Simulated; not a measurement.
Input:

```yaml
crystal:
  lattice:
    - [4.12505, 0.00000, 0.00000]
    - [2.06252, 3.57239, 0.00000]
    - [2.06252, -1.19080, 3.31112]
  atoms:
    - { symbol: Ge, position: [0.00151, 0.99924, 0.99773] }
    - { symbol: Ge, position: [0.49849, 0.25076, 0.75227] }
```

No spin polarisation.

The values are results of an electronic-structure code, PBE, PAW, cutoff 420 eV, no spin-orbit coupling, not measurements. k-mesh 14×14×14 (Γ-centred); smearing 0.05 eV (Fermi–Dirac).

**Question.** What is the computed band gap?

**Answer.** Zero.

**Question.** Predict the pressure (mean of the normal stresses, compression positive).

**Answer.** -1.1 GPa.

**Question.** What space group does the calculation give?

**Answer.** R-3m (No. 166).

The cells carry an imposed strain or load. No phonon test of stability was made. The cell was made from Ge in the diamond structure (space group Fd-3m, No. 227) by this change: biaxial strain +1.25 %, plane normal [111], relaxed out of plane. A zero or small gap of Ge can be the functional's error rather than a property of the material.
